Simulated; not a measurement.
Unnamed-code run on the (001) slab of LaSF (cut from a parent of space group no. 129; 6 atoms in the cell): self-consistent single point.

Method of the run: LDA (PW92), default PAW files made with PBE (plane waves; the unnamed code).

```
CELL_PARAMETERS angstrom
      4.02843     0.00000     0.00000
      0.00000     4.02843     0.00000
      0.00000     0.00000    18.83191
ATOMIC_POSITIONS crystal
  La 0.00000 0.50000 0.41537
  La 0.50000 0.00000 0.58462
  S  0.50000 0.00000 0.37171
  S  0.00000 0.50000 0.62829
  F  0.50000 0.50000 0.50000
  F  0.00000 0.00000 0.50000
```

Reference input (self-consistent single point, DFT, LDA (PW92), plane waves, default PAW files made with PBE): basis.ecutwfc = 420 eV; kpoints.mp_grid.grid = 6 6 1; hamiltonian.xc = lda; hamiltonian.pseudopotentials = {kind: paw} (the program's default PAW files); scf.occupations.method = fermi_dirac; scf.occupations.width = 0.05 eV. This run's input differs from it in these lines:

Unnamed-code input:
```diff
@@ -16,3 +16,3 @@
 kpoints:
-  mp_grid: { grid: [6, 6, 1] }
+  mp_grid: { grid: [15, 15, 1] }
 hamiltonian:
```

The program printed (abridged):

```
SCF iter   1: F=—  HF=-15490.868822 eV  |F-HF|=—  |Δ(HF+E_count)|=         —  Δρ=8.23e-3  dr2=1.66e-1  ethr=1.77e-3  ⟨swp⟩=5.1  Hψ=4582  notcnv=0
all-band conjugate gradients solve this SCF's bands
preconditioner: auto → Resta (q_TF=auto, 2.004 Å⁻¹)
SCF iter   2: F=—  HF=-15490.839728 eV  |F-HF|=—  |Δ(HF+E_count)|=   2.91e-2  Δρ=3.58e-3  dr2=2.06e-2  ethr=3.46e-4  ⟨swp⟩=5.2  Hψ=2820  notcnv=0  defer=14
   [... lines left out ...]
SCF iter   4: F=—  HF=-15490.836814 eV  |F-HF|=—  |Δ(HF+E_count)|=   7.56e-4  Δρ=3.62e-4  dr2=5.33e-4  ethr=6.59e-6  ⟨swp⟩=2.1  Hψ=1835  notcnv=0  defer=14
SCF iter   5: F=—  HF=-15490.836820 eV  |F-HF|=—  |Δ(HF+E_count)|=   6.02e-6  Δρ=7.19e-5  dr2=2.80e-5  ethr=1.11e-6  ⟨swp⟩=2.6  Hψ=1772  notcnv=0  defer=14
SCF iter   6: F=—  HF=-15490.836877 eV  |F-HF|=—  |Δ(HF+E_count)|=   5.72e-5  Δρ=2.59e-5  dr2=3.89e-6  ethr=5.83e-8  ⟨swp⟩=2.2  Hψ=1620  notcnv=0  defer=14
SCF iter   7: F=-15490.836879 eV  HF=-15490.836879 eV  |F-HF|=1.78e-8  |Δ(HF+E_count)|=   1.96e-6  Δρ=5.94e-6  dr2=9.96e-8  ethr=2.08e-10  ⟨swp⟩=14.1  Hψ=7782  notcnv=0
SCF 1 converged in 7 iterations: F = -15490.836879 eV  dr2 = 9.96e-8
Free energy (F): -15490.836879 eV
Internal energy: -15490.836879 eV  (E = F + TS)
E sigma→0 (E₀):  -15490.836879 eV
Fermi energy:    0.326782 eV
--- Forces (eV/Å), atoms counted from 1 ---
  atom   1  La     0.00000000     0.00000000     0.62603467
  atom   2  La     0.00000000     0.00000000    -0.62603467
  atom   3  S      0.00000000     0.00000000    -0.05503938
  atom   4  S      0.00000000     0.00000000     0.05503938
  atom   5  F     -0.00000000     0.00000000     0.00000000
  atom   6  F     -0.00000000     0.00000000     0.00000000
--- Stress (GPa, compression-positive) ---
       -3.946836       0.000000       0.000000
        0.000000      -3.946836       0.000000
        0.000000       0.000000      -0.906931
  P = ⅓ Tr σ = -2.9335 GPa (-29.335 kbar)
  The stress holds the Pulay correction. Without it, at fixed plane waves, as pw.x and ABINIT print it: P = -3.0438 GPa
```

The run converged in 7 iterations. Against the reference run the free energy hardly moves (within 1 meV/atom), the largest force stays at 0.626 eV/Å and the gap on the mesh goes from 1.815 to 1.778 eV.

The starting cell comes from a database of computed structures (which also holds hypothetical and non-ambient phases and stackings), without a prior relaxation at this level. The slab is cut from that crystal, and its faces are unrelaxed. Its lattice was rescaled by up to half a per cent. Spin polarisation is off, though cut faces can carry moments; a gap of a slab can lie between surface states.

Cost on one core of a shared machine: roughly 30 s.
